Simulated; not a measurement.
Input for a Al slab with (111) faces (10 atoms a cell, 10 planes), at the in-plane lattice given, and its output, shortened (many SCF lines, notices, the band table are left out).

Input:
```yaml
crystal:
  lattice:
    - [2.86378246, 0.0, 0.0]
    - [1.43189123, 2.48010836, 0.0]
    - [0.0, 0.0, 85.0]
  atoms:
    - { symbol: Al, position: [0.0, 0.0, 0.09411765] }
    - { symbol: Al, position: [0.33333333, 0.33333333, 0.12162669] }
    - { symbol: Al, position: [0.66666667, 0.66666667, 0.14913573] }
    - { symbol: Al, position: [0.0, 0.0, 0.17664477] }
    - { symbol: Al, position: [0.33333333, 0.33333333, 0.20415382] }
    - { symbol: Al, position: [0.66666667, 0.66666667, 0.23166286] }
    - { symbol: Al, position: [0.0, 0.0, 0.2591719] }
    - { symbol: Al, position: [0.33333333, 0.33333333, 0.28668094] }
    - { symbol: Al, position: [0.66666667, 0.66666667, 0.31418998] }
    - { symbol: Al, position: [0.0, 0.0, 0.34169903] }
basis:
  ecutwfc: 420
  ecutrho_ratio: 4
  xc_grid: 2
  fft_grid_basis: typed
kpoints:
  mp_grid: { grid: [12, 12, 1] }
hamiltonian:
  xc: pbe
  dispersion: d3bj
  pseudopotentials: { kind: paw }
scf:
  n_extra_bands: 8
  occupations: { method: fermi_dirac, width: 0.1 }
efield:
  axis: 3
  dipole_correction: true
relax:
  f_tol: 0.03
  max_steps: 120
  adjacent_minimum: "off"
output:
  forces: true
  dos: { e_range: [-8.0, 4.0], de: 0.1, projected: true }
  write_density: true
  volumetric_format: npy
  bader: true
```

```
Relaxation: its limit of steps is 120 (relax.max_steps)
Pseudopotentials: kind: paw
Pseudopotential: Al, paw, valence charge 3
Functional definition: PBE
Crystal: 10 atoms, lattice volume = 603.712 Å³
Basis set: ecut = 420 eV, 11853 PW (Γ), exchange–correlation on 40×40×1152 points (8 copies of the dense FFT grid, shifted against one another)
Bands: 23, of which v1, the nominal top of the filled ones, is band 15 counted from 1 (14 counted from 0)
Symmetry: 6 space group operations
k-points: 19 of 144 (time reversal used)
Initial density: superposition of atomic densities (neutral atoms: chi_scale 0, normalization atom), corrected by the library's trained network
Initial wavefunctions: pseudopotential atomic-orbital guess
Eigensolver: davidson
Functional: x = pbe(κ = 0.804, μ = 0.2195149727645171), c = pbe(β = 0.06672455060314922)
SCF iter   1: F=—  HF=-5377.394261 eV  |F-HF|=—  |Δ(HF+E_count)|=         —  Δρ=7.45e-4  dr2=4.97e-2  ethr=1.77e-3  p=0.000 e·Å  D=3.11e-9 V/Å  ΔV_dip=-0.00 eV  dr2_dipole=8.57e-7  V_vac-E_F(+/−)=4.00/4.00 eV  ⟨swp⟩=13.4  Hψ=3705  notcnv=0  defer=4
all-band conjugate gradients solve this SCF's bands
preconditioner: auto → LDOS
SCF iter   2: F=—  HF=-5377.393558 eV  |F-HF|=—  |Δ(HF+E_count)|=   7.03e-4  Δρ=2.34e-4  dr2=9.85e-4  ethr=1.66e-4  p=-0.000 e·Å  D=-6.28e-6 V/Å  ΔV_dip=0.00 eV  dr2_dipole=4.88e-7  V_vac-E_F(+/−)=4.04/4.04 eV  ⟨swp⟩=2.6  Hψ=766  notcnv=0  defer=10
SCF iter   3: F=—  HF=-5377.393615 eV  |F-HF|=—  |Δ(HF+E_count)|=   5.69e-5  Δρ=7.38e-5  dr2=1.43e-4  ethr=3.28e-6  p=0.000 e·Å  D=1.03e-6 V/Å  ΔV_dip=-0.00 eV  dr2_dipole=5.53e-8  V_vac-E_F(+/−)=4.04/4.04 eV  ⟨swp⟩=2.7  Hψ=882  notcnv=0  defer=10
SCF iter   4: F=-5377.393614 eV  HF=-5377.393616 eV  |F-HF|=1.85e-6  |Δ(HF+E_count)|=   1.06e-6  Δρ=1.28e-5  dr2=4.89e-6  ethr=4.77e-7  p=0.000 e·Å  D=8.44e-8 V/Å  ΔV_dip=-0.00 eV  dr2_dipole=8.16e-12  V_vac-E_F(+/−)=4.04/4.04 eV  ⟨swp⟩=2.8  Hψ=714  notcnv=0
SCF iter   5: F=-5377.393617 eV  HF=-5377.393617 eV  |F-HF|=2.61e-7  |Δ(HF+E_count)|=   1.28e-6  Δρ=4.23e-6  dr2=2.33e-7  ethr=1.63e-8  p=0.000 e·Å  D=3.53e-7 V/Å  ΔV_dip=-0.00 eV  dr2_dipole=5.14e-13  V_vac-E_F(+/−)=4.04/4.04 eV  ⟨swp⟩=2.3  Hψ=729  notcnv=0
SCF iter   6: F=-5377.393617 eV  HF=-5377.393617 eV  |F-HF|=6.71e-8  |Δ(HF+E_count)|=   3.07e-7  Δρ=1.11e-6  dr2=1.89e-8  ethr=7.78e-10  p=0.000 e·Å  D=5.41e-8 V/Å  ΔV_dip=-0.00 eV  dr2_dipole=2.26e-11  V_vac-E_F(+/−)=4.04/4.04 eV  ⟨swp⟩=5.7  Hψ=1717  notcnv=0…
SCF 1 converged in 6 iterations: F = -5377.393617 eV  dr2 = 1.89e-8
relax step   1: F+E_penalty+E_count = -5377.39361729 eV  Δ(F+E_penalty+E_count) = +0.000e0 eV  max|allowed force component| = 1.459e-1 eV/Å  Δτ_max = 0.0000 Å  (6 SCF iters, dr2 threshold 2.25e-5 eV, accepted)
Initial density: handed on by an earlier stage of this run
Initial wavefunctions: those handed on with the density
preconditioner: auto → LDOS
SCF 2 converged in 6 iterations: F = -5377.445480 eV  dr2 = 1.18e-7
relax step   2: F+E_penalty+E_count = -5377.44547981 eV  Δ(F+E_penalty+E_count) = -5.186e-2 eV  max|allowed force component| = 6.227e-2 eV/Å  Δτ_max = 0.1935 Å  (6 SCF iters, dr2 threshold 1.33e-6 eV, accepted)
preconditioner: auto → LDOS
SCF 3 converged in 7 iterations: F = -5377.452035 eV  dr2 = 4.47e-9
relax step   3: F+E_penalty+E_count = -5377.45203492 eV  Δ(F+E_penalty+E_count) = -6.555e-3 eV  max|allowed force component| = 3.383e-2 eV/Å  Δτ_max = 0.1043 Å  (7 SCF iters, accepted)
preconditioner: auto → LDOS
SCF iter   3: F=—  HF=-5377.452402 eV  |F-HF|=—  |Δ(HF+E_count)|=   4.45e-5  Δρ=4.37e-5  dr2=4.80e-5  ethr=6.10e-7  p=-0.000 e·Å  D=-1.60e-6 V/Å  ΔV_dip=0.00 eV  dr2_dipole=7.88e-9  V_vac-E_F(+/−)=4.04/4.04 eV  ⟨swp⟩=3.1  Hψ=1027  notcnv=0  defer=12
SCF iter   6: F=-5377.452449 eV  HF=-5377.452449 eV  |F-HF|=1.96e-8  |Δ(HF+E_count)|=   1.57e-7  Δρ=4.36e-7  dr2=3.30e-9  ethr=3.33e-10  p=-0.000 e·Å  D=-3.21e-8 V/Å  ΔV_dip=0.00 eV  dr2_dipole=3.11e-14  V_vac-E_F(+/−)=4.04/4.04 eV  ⟨swp⟩=6.7  Hψ=1981
SCF 4 converged in 6 iterations: F = -5377.452449 eV  dr2 = 3.30e-9
relax step   4: F+E_penalty+E_count = -5377.45244908 eV  Δ(F+E_penalty+E_count) = -4.142e-4 eV  max|allowed force component| = 5.150e-3 eV/Å  Δτ_max = 0.0165 Å  (6 SCF iters, accepted)
the relaxation is at rest under the 6 symmetry operations that the run kept from its start: a minimum is not shown …
SCF converged after 6 iterations
Free energy (F): -5377.452449 eV
Harris-Foulkes:  -5377.452449 eV  (|F-HF|=1.96e-8)
Internal energy: -5377.333992 eV  (E = F + TS)
E sigma→0 (E₀):  -5377.393220 eV
Entropy (-TS):   -0.118457 eV (-11.846 meV/atom)
Fermi energy:    -0.762676 eV
Dipole field:    D = 0.000000 V/Å  (p = 0.000000 e·Å, saw-weighted, corrected)
Work function:   Φ+ = 4.0418 eV   Φ− = 4.0418 eV
Levels:          The Fermi level and band energies are counted from a zero that moves with the ramp; work functions are not
--- Per-component energies (eV) ---
  E_band       = -153.721555
  E_kinetic    = 226.870227
  E_local      = -87154.239744  (includes V_loc(G=0)·N_el)
  E_nonlocal   = 104.095913
  E_hartree    = 43497.315673
  E_xc         = -396.415043
  E_vxc        = -288.276760  (∫ρ·V_xc dr)
  E_paw        = -4673.587714  (= ΣΔE_a)
  E_vpaw       = -36.808119  (= ΣTr[D̂ρ^β])
  E_aug_tail   = -0.000022  (compensation charges beyond the density's cutoff)
  E_efield     = 0.000000  (sawtooth field / dipole correction)
  E_vefield    = 0.000000  (∫n·V_field dr)
  E_ewald      = 43021.713064
  E_disp       = -3.086346  (pairwise vdW)
  E_smearing   = -0.118457  (= −TS)
  E_closure    = 0.000000  (closes the sum)
  Σ components = -5377.452449   (vs F -5377.452449, Δ=0.00e0)
  [band-id]    e_kinetic+e_local+e_nonlocal+2·e_hartree+e_vxc+e_vpaw+e_augmentation_tail+e_vefield = -153.727159   (vs E_band -153.721555, Δ=-5.60e-3)
--- Forces (eV/Å), atoms counted from 1 ---
  atom   1  Al    -0.00000000     0.00000000     0.00157346
  atom   2  Al     0.00000000     0.00000000    -0.00514970
  atom   3  Al     0.00000000     0.00000000     0.00342864
  atom   4  Al     0.00000000    -0.00000000     0.00412105
  atom   5  Al     0.00000000    -0.00000000    -0.00052416
  atom   6  Al    -0.00000000     0.00000000     0.00052833
  atom   7  Al     0.00000000     0.00000000    -0.00413219
  atom   8  Al    -0.00000000     0.00000000    -0.00341747
  atom   9  Al     0.00000000    -0.00000000     0.00512672
  atom  10  Al    -0.00000000    -0.00000000    -0.00155509
  max |Σ_I F_I| component: 4.24e-7 eV/Å
--- Relaxed structure (4 steps of the walk, 4 accepted, 0 SCFs on fresh bases) ---
  F+E_penalty+E_count = -5377.45244908 eV   max|allowed force component| = 5.150e-3 eV/Å
  atoms:
    - { symbol: Al, position: [1.2603365234549545e-17, 4.995700526112178e-33, 0.0974299374781277] }
    - { symbol: Al, position: [0.3333333333333333, 0.33333333333333337, 0.12458991773059486] }
    - { symbol: Al, position: [0.6666666666666666, 0.6666666666666667, 0.1511575242585506] }
    - { symbol: Al, position: [4.5656875332360745e-18, 4.918057727438526e-34, 0.1778446772758699] }
    - { symbol: Al, position: [0.3333333333333333, 0.33333333333333337, 0.2045851716016331] }
    - { symbol: Al, position: [0.6666666666666666, 0.6666666666666667, 0.23123151774568335] }
    - { symbol: Al, position: [-4.565567713009097e-18, -4.9182348058784465e-34, 0.257972024214056] }
    - { symbol: Al, position: [0.3333333333333333, 0.33333333333333337, 0.28465915351003657] }
    - { symbol: Al, position: [0.6666666666666666, 0.6666666666666667, 0.31122677509929486] }
    - { symbol: Al, position: [-1.2603637049863161e-17, -6.186500589795712e-33, 0.3383866710861531] }
--- Bader charges: 10 sites ---
  site symbol  charge [e]  shift [e]
     0     Al      0.0151     0.0000
     1     Al     -0.0129     0.0000
     2     Al     -0.0001     0.0000
     3     Al      0.0056     0.0000
     4     Al     -0.0077     0.0000
     5     Al     -0.0077     0.0000
     6     Al      0.0056     0.0000
     7     Al     -0.0001     0.0000
     8     Al     -0.0129     0.0000
     9     Al      0.0151     0.0000
  estimated error of the sums over rays = 2.8e-4 e
```
